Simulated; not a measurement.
Band offsets of CdSe less MgSe at a (111) junction, both in the zinc blende type (MgSe and CdSe held in this type, which need not be the stable form) on the lattice of CdSe, plain interfaces, from a 4/5 superlattice relaxed at PBE. Every level ran on that geometry; hybrids on coarser meshes.

Values marked by level come from PBE (plane waves to 420 eV, PAW); r2SCAN (plane waves to 500 eV, PAW); HSE06 (plane waves to 420 eV, PAW); HSE06 with spin-orbit coupling (plane waves to 420 eV, PAW). Geometries and values that name no level are of the first. Values not marked SOC have no spin–orbit coupling; PBE gaps are too small against experiment. Its k-point mesh 6×6×1, Fermi–Dirac width 0.01 eV. HSE06 ran on meshes of its own (6×6×2, 6×6×1); its edges and gaps are taken over the mesh and over extra points off it, mostly where PBE has its edges.

```csv
level,valence offset (eV),conduction offset (eV),alignment
PBE,+0.49,–,–
r2SCAN,+0.50,-1.32,type I
HSE06+SOC,___,___,___
```

### Question
Some entries are withheld; supply them.

### Answer

- HSE06+SOC, valence offset (eV): +0.58
- HSE06+SOC, conduction offset (eV): -1.16
- HSE06+SOC, alignment: type I

Against the last row, PBE's valence offset differs by -0.09 eV (PBE less that row).
